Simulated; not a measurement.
We look at the energy of one form of BC3 over another. The value is E(A) − E(B), in meV per atom.

A: BC3 (Cmcm), 16 atoms in the cell; this is a structure built by hand that this text hasn't matched to a measured one, k-point mesh 8×8×6 on the run's own vectors.
```yaml
crystal:
  lattice:
    - [2.57970, -4.46864, 0.00000]
    - [2.57970, 4.46864, 0.00000]
    - [0.00000, 0.00000, 6.57801]
  atoms:
    - { symbol: B, position: [0.42545, 0.57455, 0.25000] }
    - { symbol: C, position: [0.25090, 0.74910, 0.25000] }
    - { symbol: B, position: [0.24112, 0.75888, 0.75000] }
    - { symbol: C, position: [0.59048, 0.93331, 0.75000] }
    - { symbol: C, position: [0.93331, 0.59048, 0.25000] }
    - { symbol: C, position: [0.77465, 0.74921, 0.25000] }
    - { symbol: C, position: [0.74921, 0.77465, 0.75000] }
    - { symbol: C, position: [0.06676, 0.93324, 0.75000] }
    - { symbol: C, position: [0.93324, 0.06676, 0.25000] }
    - { symbol: B, position: [0.75888, 0.24112, 0.25000] }
    - { symbol: C, position: [0.74910, 0.25090, 0.75000] }
    - { symbol: C, position: [0.06669, 0.40952, 0.75000] }
    - { symbol: C, position: [0.40952, 0.06669, 0.25000] }
    - { symbol: C, position: [0.25079, 0.22535, 0.25000] }
    - { symbol: C, position: [0.22535, 0.25079, 0.75000] }
    - { symbol: B, position: [0.57455, 0.42545, 0.75000] }
```

B: BC3 (P6/mmm), 8 atoms in the cell; this is a structure built by hand that this text hasn't matched to a measured one, k-point mesh 10×12×12 on the run's own vectors.
```yaml
crystal:
  lattice:
    - [0.00000, 0.00000, 3.68110]
    - [5.15829, 0.00000, 0.00000]
    - [-2.57914, 4.46721, 0.00000]
  atoms:
    - { symbol: B, position: [0.00000, 0.66667, 0.33333] }
    - { symbol: C, position: [0.00000, 0.84123, 0.68245] }
    - { symbol: C, position: [0.00000, 0.68245, 0.84123] }
    - { symbol: C, position: [0.00000, 0.84123, 0.15877] }
    - { symbol: C, position: [0.00000, 0.15877, 0.31755] }
    - { symbol: B, position: [0.00000, 0.33333, 0.66667] }
    - { symbol: C, position: [0.00000, 0.15877, 0.84123] }
    - { symbol: C, position: [0.00000, 0.31755, 0.15877] }
```

Plane-wave PAW calculations with the program, its default PAW set, cutoff 420 eV, 500 eV for r2SCAN. The structures are at rest with PBE+D3(BJ); other levels are single points on them. HSE06 runs on coarser k-point meshes, mended by the PBE difference between the two meshes. Neutral cells; Fermi-Dirac smearing of at most 0.05 eV in the solids, energies taken to zero width. The lattices are those relaxed with PBE+D3(BJ), so at other levels the solids can be strained, which adds to the spread. A dispersion term (D3(BJ), or D4 for r2SCAN) was computed beside these levels and is taken off wherever the name lacks it. Static lattices, no vibrational contributions. The structures are the rest points that the relaxations reached, not proven lowest. B shows no partly filled levels with HSE06 on its coarser 6×5×5 mesh but has them with PBE on the 10×12×12 mesh. The coarser mesh can miss the band edges, so this alone doesn't show that HSE06 opens a gap.

### Question
Predict the value from PBE.

### Answer
3 meV/atom for A less B, too close to call.

### Question
How does the value move with the functional?

### Answer
```
Functional  value (meV/atom)  less PBE
----------  ----------------  --------
PBE+D3(BJ)               -17       -20
r2SCAN+D4                -17       -20
HSE06                      1        -2
```

The levels shown span 20 meV/atom, from PBE+D3(BJ) (-17) to PBE (3).
